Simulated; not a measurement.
In on the Al site (In_Al) in corundum (start: the Al site; 120-site cell, 2×2×2 Γ-centred sampling), O-rich (Δμ(Al) = -7.45 eV, Δμ(In) = -3.89 eV, bounded by bixbyite In2O3; only phases computed here count, gases as isolated molecules at 0 K). These are PBE, PAW (plane waves to 420 eV) values and carry that method's errors. In charge state 0 (not spin-polarised) the formation energy is 1.41 eV. The crystal has 4.57 × 10^22 Al sites per cm³.

Estimate the equilibrium concentration at 1300 K in the dilute limit, leaving out vibrational entropy and degeneracy.

kT = 0.1120 eV; c = N exp(−E_f / kT) = 4.57 × 10^22 × exp(−12.6) ≈ 2 × 10^17 cm^-3. An error of 0.2 eV in E_f moves this by a factor of 6.
